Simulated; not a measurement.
# Response to strain in SrO

Start from SrO in the rock salt structure (space group Fm-3m, No. 225; a = 5.122 Å).

Strains are applied to the cell and any free atomic positions relax.

All numbers come from PBEsol (plane waves to 420 eV, PAW, no spin-orbit coupling).

Notes on the quantities. energy relative to the base: free energy F.

```
case                      smallest direct gap    band gap  energy relative to the base    pressure
------------------------  -------------------  ----------  ---------------------------  ----------
base                                  3.26 eV     3.20 eV                   0 meV/atom    0.00 GPa
isotropic strain −2.50 %                    –     3.13 eV                 +30 meV/atom    8.46 GPa
isotropic strain −2.00 %              3.16 eV     3.15 eV                 +19 meV/atom    6.52 GPa
isotropic strain −1.50 %              3.19 eV     3.16 eV                 +10 meV/atom    4.71 GPa
isotropic strain +0.50 %              3.29 eV     3.21 eV                +1.1 meV/atom   -1.36 GPa
isotropic strain +1.00 %              3.30 eV     3.21 eV                +4.3 meV/atom   -2.62 GPa
isotropic strain +1.50 %           (withheld)  (withheld)                   (withheld)  (withheld)
isotropic strain +2.00 %              3.34 eV     3.23 eV                 +17 meV/atom   -4.87 GPa
isotropic strain +2.50 %              3.35 eV     3.23 eV                 +25 meV/atom   -5.88 GPa
isotropic strain +3.00 %              3.33 eV     3.24 eV                 +36 meV/atom   -6.81 GPa
```

Task: Fill in the withheld entries from the trend.

Result: 
- isotropic strain +1.50 %, smallest direct gap: 3.32 eV
- isotropic strain +1.50 %, band gap: 3.22 eV
- isotropic strain +1.50 %, energy relative to the base: +9.4 meV/atom
- isotropic strain +1.50 %, pressure: -3.79 GPa

No phonon test of stability was made.

The program is a quantum-chemistry and plane-wave code.
